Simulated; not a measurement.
Consider InHO₂ (space group Pnnm, No. 58; a = 4.5213 Å, b = 5.2824 Å, c = 3.2873 Å; a cell from a computed database, its experimental status unchecked).

The change: hydrostatic tension (pressure −2 GPa).

Levels (PAW): PBEsol (420 eV, no spin-orbit coupling); HSE06 (420 eV, spin-orbit coupling left out).

The geometry is relaxed with PBEsol.

| Item | Value |
|---|---|
| PBEsol lowest conduction level above the VBM at special points | Γ 1.89 eV; X 4.63 eV; Y 4.75 eV |

With HSE06 at the same geometry, the lowest conduction level above the VBM at special points becomes Γ 3.56 eV; X 6.42 eV; Y 6.51 eV (PBEsol: Γ 1.89 eV; X 4.63 eV; Y 4.75 eV).

Single points use the geometry relaxed with PBEsol. The levels and masses belong to the bands next to the band gap. Load acts through the strain it causes; cell and atoms are relaxed under it. No phonon test of stability was made.
